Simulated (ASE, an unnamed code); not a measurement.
# L1₂ (Cu3Au-type) Cu3Au: properties by level of theory

Reference values: lattice constant a 3.75 Å (measured, temperature not stated, not corrected to a static lattice; as tabulated in Nepal et al. (2019), arXiv:1905.09348); formation enthalpy -0.074 eV/atom (measured, 320 K, not corrected to a static lattice; as tabulated in Nepal et al. (2019), arXiv:1905.09348).

```
level (code)    lattice constant a (Å)  formation enthalpy (eV/atom)
--------------  ----------------------  ----------------------------
EMT (ASE)                        3.708                        -0.010
rVV10 (unnamed code)                   3.806                           ___
HSE06 (unnamed code)                   3.773                           ___
```

### Question
Fill in the missing entries.

### Answer

- rVV10 (unnamed code), formation enthalpy (eV/atom): -0.022
- HSE06 (unnamed code), formation enthalpy (eV/atom): -0.080

Differences from the reference values (errors of the level alone only where the reference is corrected to a static lattice):

```csv
level,lattice constant a (%),formation enthalpy (eV/atom)
EMT,-1.12,+0.064
rVV10,+1.49,+0.052
HSE06,+0.61,-0.006
```

Nearest: lattice constant a, not ranked (reference at room or unstated temperature); formation enthalpy, HSE06 (the others are over 0.05 eV/atom off).

Empirical potentials (EMT) are fitted to chosen data: where that held the value shown, agreement is built in, and what lay outside the fit can be far off.

Caveats: exact exchange on metals is sensitive to the k mesh and can open a false gap (HSE06); the run warned that the count of filled bands differs between k points (HSE06). The unnamed code's density-functional and Hartree–Fock values are scalar-relativistic unless marked +SOC, with PAW data made under PBE.

Differences are worked out from the printed values.

The computed numbers hold no vibrational or temperature effects.
